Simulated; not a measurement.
Consider Mo in the bcc (W type) structure (space group Im-3m, No. 229; a = 3.112 Å; relaxed with 0.1 eV smearing). Axes: x, y, z lie along the cube axes.

Computed with LDA, scalar-relativistic without spin-orbit coupling.

Strains are applied to the cell and any free atomic positions relax.

One change was made to it. Results:

The energy grows by 4.2 meV/atom; the band gap is still zero; the shortest interatomic distance shrinks by 0.026 Å (2.695 Å → 2.669 Å).

**Question.** What was done to the base?
A) tensor shear ε_xy = +1.43 %
B) tensor shear ε_xy = +0.29 %
C) tensor shear ε_xy = +1.14 %
D) tensor shear ε_xy = +2.00 %
E) tensor shear ε_xy = +0.86 %

**Answer.** A, tensor shear ε_xy = +1.43 %. For comparison, the energy relative to the base in the other runs: tensor shear ε_xy = +2.00 % gives +8.2 meV/atom; tensor shear ε_xy = +0.86 % gives +1.5 meV/atom; tensor shear ε_xy = +0.29 % gives +0.2 meV/atom; tensor shear ε_xy = +1.14 % gives +2.6 meV/atom.

No phonon test of stability was made. All final runs are without spin polarisation.
